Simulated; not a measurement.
Spacing of the highest filled and lowest empty level at the zone centre in eight small model glasses of hand-chosen composition and density, fast-quenched (anions pushed apart in CHGNet runs), each at its PBE geometry, by PBE and by r2SCAN (plane waves, PAW). The cells are the first eight to finish that balance their formal charges, show no moments and no lower geometry on charging where those were tested, and have a gap at both levels; defect levels can set the spacings.

```json
[
 {"cell": "Ti20O42Si", "quench by": "CHGNet", "pressure (GPa)": "1.3", "levels at the gap": "localised at the filled edge", "PBE (eV)": "2.61", "experiment, tabulated (eV)": "-"},
 {"cell": "In9Ga9Zn9O39Lu2", "quench by": "CHGNet", "pressure (GPa)": "0.2", "levels at the gap": "localised at the filled edge", "PBE (eV)": "0.93", "experiment, tabulated (eV)": "-"},
 {"cell": "Hf18O39B2", "quench by": "CHGNet", "pressure (GPa)": "0.1", "levels at the gap": "localised at the filled edge", "PBE (eV)": "3.71", "experiment, tabulated (eV)": "-"},
 {"cell": "Si24O51B2", "quench by": "CHGNet", "pressure (GPa)": "-0.2", "levels at the gap": "localised at the filled edge", "PBE (eV)": "5.18", "experiment, tabulated (eV)": "-"},
 {"cell": "Zr20O41Sr", "quench by": "CHGNet", "pressure (GPa)": "-1.2", "levels at the gap": "spread", "PBE (eV)": "3.61", "experiment, tabulated (eV)": "-"},
 {"cell": "Si54O48N40", "quench by": "CHGNet", "pressure (GPa)": "-1.9", "levels at the gap": "localised at the filled edge", "PBE (eV)": "2.50", "experiment, tabulated (eV)": "-"},
 {"cell": "Al45O72H9", "quench by": "CHGNet", "pressure (GPa)": "0.0", "levels at the gap": "localised at the filled edge", "PBE (eV)": "3.51", "experiment, tabulated (eV)": "-"},
 {"cell": "In24O37Mg", "quench by": "CHGNet", "pressure (GPa)": "-1.1", "levels at the gap": "localised at the filled edge", "PBE (eV)": "0.22", "experiment, tabulated (eV)": "-"}
]
```

Problem. What does r2SCAN give, and how does it move these values against PBE?

Solution. Ti20O42Si 2.97, In9Ga9Zn9O39Lu2 1.38, Hf18O39B2 4.16, Si24O51B2 5.86, Zr20O41Sr 4.05, Si54O48N40 3.00, Al45O72H9 4.16, In24O37Mg 0.67 eV. It raises them by +0.36 to +0.68 eV, +0.50 eV on average. A straight line through the eight gives r2SCAN = 1.04 × PBE +0.39 eV, with a scatter of 0.09 eV.
